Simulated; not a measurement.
A thermal frame of WSi2 (C11b type), cell Si36W18, with the crystal as the starting point, held near 2 GPa [in the run: it stayed crystalline; mean temperature 300 K (target 300 K); density 9.73 g/cm³], from MD with PBE at 300 K. All values below come from PBE (plane waves, PAW).

```yaml
plane_wave_cutoff: 420 eV
k-points: 2x2x2 mesh shifted by half a step
Fermi-Dirac width: 0.086 eV
spin: not polarised; no spin-orbit coupling
```

A check of the k-sampling: on the last frame of the same run a denser mesh moved the PBE forces by 0.051 eV/Å rms, the static pressure by 0.10 GPa and the free energy by 3 meV/atom.

```
CELL_PARAMETERS angstrom
      9.69044     0.00000     0.00000
      0.00000     9.69413     0.00000
      0.00000     0.00000     7.85101
ATOMIC_POSITIONS crystal
  Si 0.16188 0.15834 0.15562
  Si 0.98804 0.00147 0.32518
  Si 0.99087 0.99358 0.65734
  Si 0.15952 0.15989 0.82359
  W  0.99626 0.99421 0.99613
  W  0.16314 0.16679 0.48926
  Si 0.17812 0.48859 0.16215
  Si 0.00877 0.33334 0.32249
  Si 0.99732 0.32938 0.64625
  Si 0.16925 0.49602 0.83073
  W  0.00395 0.32749 0.99750
  W  0.16464 0.49871 0.48445
  Si 0.15925 0.83104 0.15965
  Si 0.99047 0.66553 0.33886
  Si 0.98274 0.66160 0.66949
  Si 0.16146 0.83046 0.82187
  W  0.99637 0.66524 0.99867
  W  0.15742 0.82874 0.49537
  Si 0.51277 0.16720 0.15828
  Si 0.32762 0.98648 0.33267
  Si 0.32962 0.00104 0.65631
  Si 0.48850 0.16488 0.83349
  W  0.32985 0.99734 0.00763
  W  0.49751 0.16686 0.49091
  Si 0.50182 0.49940 0.14873
  Si 0.33185 0.32764 0.33335
  Si 0.32407 0.32950 0.65571
  Si 0.48980 0.49669 0.82956
  W  0.33232 0.33136 0.98517
  W  0.49041 0.49277 0.50338
  Si 0.49376 0.83174 0.16615
  Si 0.32245 0.66476 0.33802
  Si 0.32591 0.66831 0.65856
  Si 0.49231 0.82477 0.82664
  W  0.32660 0.66902 0.00658
  W  0.49595 0.83146 0.49449
  Si 0.82727 0.16661 0.15144
  Si 0.66139 0.00000 0.33504
  Si 0.65866 0.98623 0.66826
  Si 0.82653 0.16869 0.82806
  W  0.65959 0.98873 0.98509
  W  0.82970 0.15927 0.49890
  Si 0.83284 0.50502 0.16497
  Si 0.66021 0.32796 0.33321
  Si 0.66452 0.32369 0.64937
  Si 0.83386 0.49280 0.82818
  W  0.66774 0.33305 0.99232
  W  0.82510 0.49462 0.49484
  Si 0.83004 0.83670 0.15731
  Si 0.66127 0.65329 0.33548
  Si 0.66406 0.66075 0.66491
  Si 0.83522 0.83416 0.84234
  W  0.66414 0.66201 0.99212
  W  0.82040 0.83367 0.50835
```

Q: Give the forces on all atoms (eV/Å), the static pressure (no kinetic part).

A: 
```
atom              Fx Fy Fz
----  --------------------
Si1      0.497 0.288 0.360
Si2     0.483 -0.352 0.521
Si3      0.254 0.321 0.208
Si4      0.169 0.280 0.406
W5      0.086 0.800 -0.238
W6     -0.118 -1.064 0.478
Si7    -0.985 0.774 -0.357
Si8    -1.164 -0.198 0.107
Si9      0.068 0.011 0.919
Si10   -0.618 0.312 -0.075
W11    -0.917 0.537 -0.854
W12    -0.759 -0.202 1.834
Si13   -0.013 -0.136 0.295
Si14    0.315 0.042 -0.491
Si15    0.855 0.166 -0.598
Si16     0.149 0.012 0.920
W17   -0.031 -0.577 -0.258
W18      0.004 0.608 0.289
Si19  -1.432 -0.466 -0.040
Si20    0.010 0.973 -0.157
Si21   -0.004 -0.265 0.255
Si22   0.750 -0.231 -0.507
W23   -0.153 -0.021 -1.944
W24    -0.201 -0.995 0.509
Si25   -0.519 -0.145 1.016
Si26   0.214 -0.071 -0.830
Si27     0.289 0.024 0.335
Si28    0.551 0.112 -0.301
W29    -0.202 -0.407 1.234
W30     0.811 0.977 -1.130
Si31   0.472 -0.284 -0.394
Si32   0.757 -0.033 -0.819
Si33    0.124 -0.399 0.300
Si34     0.028 0.224 0.571
W35    0.370 -0.614 -1.536
W36    -0.461 -0.566 0.425
Si37    0.268 -0.048 0.517
Si38   0.037 -0.482 -0.342
Si39    0.057 1.007 -0.468
Si40   0.291 -0.532 -0.033
W41      0.047 1.636 1.817
W42    -0.023 0.556 -0.890
Si43  -0.040 -0.801 -0.604
Si44    0.454 0.514 -0.608
Si45    -0.512 0.480 1.327
Si46    -0.286 0.086 0.458
W47    -0.275 -0.478 0.140
W48      0.944 0.114 0.098
Si49   -0.539 -0.738 0.796
Si50   -0.352 0.985 -0.326
Si51  -0.250 -0.016 -0.066
Si52  -0.548 -0.633 -1.154
W53    -0.301 -0.033 0.661
W54    1.347 -1.052 -1.776
```
- static pressure (no kinetic part): 1.90 GPa
